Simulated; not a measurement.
# TaN (P-62m, No. 189)

Method: PBE-D4 (PAW).

Run with plane-wave cutoff 500 eV, scalar-relativistic PAW data made under PBE.

Cell (relaxed at this level):

```yaml
crystal:
  lattice:
    - [5.20182, 0.00000, 0.00000]
    - [-2.60091, 4.50491, 0.00000]
    - [0.00000, 0.00000, 2.90687]
  atoms:
    - { symbol: Ta, position: [0.00000, 0.00000, 0.00000] }
    - { symbol: Ta, position: [0.33333, 0.66667, 0.50000] }
    - { symbol: Ta, position: [0.66667, 0.33333, 0.50000] }
    - { symbol: N, position: [0.39293, 0.00000, 0.00000] }
    - { symbol: N, position: [0.60707, 0.60707, 0.00000] }
    - { symbol: N, position: [0.00000, 0.39293, 0.00000] }
```

```
Quantity                               Result
------------------------------  -------------
volume per atom                 11.35 Å³/atom
equilibrium lattice constant a        5.202 Å
c axis length                         2.907 Å
```

Spin–orbit coupling is not included.

Static lattice: no zero-point or thermal effects.
